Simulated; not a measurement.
## Y, response to strain

Consider Y in the hcp (Mg type) structure (space group P6_3/mmc, No. 194; a = 3.594 Å, c = 5.610 Å; relaxed with 0.1 eV smearing). Axes: x lies along a and z along c of the hexagonal cell.

Strains are applied to the cell and any free atomic positions relax.

Method: PBEsol (plane waves to 420 eV, PAW, no spin-orbit coupling).

Candidates:
(a) uniaxial strain ε_zz = −2.00 %
(b) uniaxial strain ε_zz = −1.50 %
(c) uniaxial strain ε_zz = +0.50 %

Notes on the quantities. energy relative to the base: free energy F.

Question: Order them by energy relative to the base, highest first.

Answer: (a) uniaxial strain ε_zz = −2.00 % (+3.3 meV/atom), (b) uniaxial strain ε_zz = −1.50 % (+1.9 meV/atom), (c) uniaxial strain ε_zz = +0.50 % (+0.2 meV/atom)

Stability against distortions was not tested. The final runs are not spin-polarised.

The program is a first-principles code.
